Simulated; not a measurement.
A 73-atom cell of Mg interstitial in alpha quartz, charge +2, off equilibrium (a step of a relaxation). All values below come from PBE, PAW (plane waves to 420 eV). 2×2×2 Γ-centred k-points, no spin polarisation. The relaxation began from host sites, with small random moves. Other starts of this defect can end lower.

```
73
Lattice="10.042 0.000 0.000 -5.021 8.697 0.000 0.000 0.000 11.019" Properties=species:S:1:pos:R:3 pbc="T T T"
Si    -1.257     2.160     1.858
Si     2.353    -0.084     3.630
Si     1.284     2.330     0.068
O     -1.144     3.309     3.010
O      0.199     1.864     1.192
O      1.417     1.037     4.336
O      0.825     3.619     4.791
O      3.397     0.685     2.607
O      2.721     2.596     0.811
Si    -1.111     2.003     7.401
Si     2.340     0.026     9.219
Si     1.280     2.216     5.454
O     -1.004     3.206     8.473
O      0.318     1.742     6.649
O      1.445     1.164     9.955
O      0.838     3.707    10.351
O      3.267     0.713     8.052
O      2.862     2.402     6.032
Si    -3.694     6.305     1.796
Si    -0.142     4.388     3.688
Si    -1.220     6.591    -0.041
O     -3.541     7.456     2.956
O     -2.263     6.059     1.094
O     -1.040     5.537     4.426
O     -1.618     8.113     4.812
O      0.807     5.047     2.552
O      0.215     6.878     0.670
Si    -3.758     6.509     7.345
Si    -0.089     4.358     9.180
Si    -1.183     6.701     5.564
O     -3.656     7.654     8.493
O     -2.298     6.277     6.641
O     -1.085     5.456     9.831
O     -1.734     7.989    10.321
O      0.857     5.051     8.046
O      0.265     6.982     6.266
Si     3.827     2.079     1.855
Si     7.344    -0.009     3.641
Si     6.335     2.334    -0.021
O      4.001     3.078     3.186
O      5.250     1.859     1.130
O      6.328     1.104     4.390
O      5.882     3.600     4.873
O      8.264     0.777     2.554
O      7.746     2.650     0.709
Si     3.783     2.050     7.336
Si     7.444    -0.005     9.238
Si     6.428     2.256     5.563
O      3.936     3.273     8.373
O      5.210     1.720     6.558
O      6.498     1.141     9.903
O      5.804     3.678    10.255
O      8.430     0.643     8.102
O      7.857     2.445     6.234
Si     1.275     6.415     1.806
Si     4.953     4.346     3.737
Si     3.799     6.592     0.008
O      1.346     7.620     2.911
O      2.728     6.118     1.142
O      3.977     5.442     4.432
O      3.273     8.009     4.759
O      5.851     4.928     2.539
O      5.254     6.800     0.715
Si     1.326     6.456     7.379
Si     4.870     4.393     9.127
Si     3.803     6.657     5.505
O      1.457     7.598     8.527
O      2.756     6.178     6.645
O      3.893     5.464     9.850
O      3.350     8.008    10.379
O      5.814     5.099     8.000
O      5.242     6.988     6.183
Mg     4.179     1.496     4.617
```

Q: Which atoms (counted from 1) feel the largest forces, and how much energy is released from this step to the end of the relaxation?

A: 
| atom | Fx | Fy | Fz | size (eV/Å) |
|---|---|---|---|---|
| Si46 | 0.62 | 0.41 | 1.88 | 2.03 |
| Si2 | -1.22 | -1.02 | -0.65 | 1.72 |
| Si48 | 1.23 | 0.26 | 1.04 | 1.63 |
| Si37 | 0.15 | 0.49 | -1.50 | 1.59 |
| Si30 | 0.94 | -1.08 | 0.23 | 1.45 |
| O18 | -0.72 | -0.16 | -1.15 | 1.36 |
From this step on, relaxation lowers the energy by 0.57 eV.
